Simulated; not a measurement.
Here is the system:

```yaml
crystal:
  lattice:
    - [4.01024, 0.00000, 0.00000]
    - [0.00000, 4.01024, 0.00000]
    - [0.00000, 0.00000, 4.01024]
  atoms:
    - { symbol: K, position: [0.00000, 0.00000, 0.00000] }
    - { symbol: Nb, position: [0.50000, 0.50000, 0.50000] }
    - { symbol: O, position: [0.00000, 0.50000, 0.50000] }
    - { symbol: O, position: [0.50000, 0.50000, 0.00000] }
    - { symbol: O, position: [0.50000, 0.00000, 0.50000] }
```

No spin polarisation.

Method: r2SCAN, without spin-orbit coupling. Γ-centred 8×8×8 mesh, Fermi–Dirac width 0.05 eV.

### Question
Estimate the width of the top valence band.

### Answer
1.09 eV.

### Question
What is the computed gap character?

### Answer
Indirect, R → Γ.

### Question
What smallest direct gap does the calculation give?

### Answer
2.61 eV.

### Question
Estimate the band gap.

### Answer
1.92 eV.

Load acts through the strain it causes; cell and atoms are relaxed under it. No phonon test of stability was made. The cell was made from KNbO3 in the cubic perovskite structure (space group Pm-3m, No. 221) by this change: pressure −2 GPa. Many cubic perovskites are stable only at high temperature; tilts and polar distortions were not tested. This is not the structure that KNbO3 has at room temperature and ambient pressure.
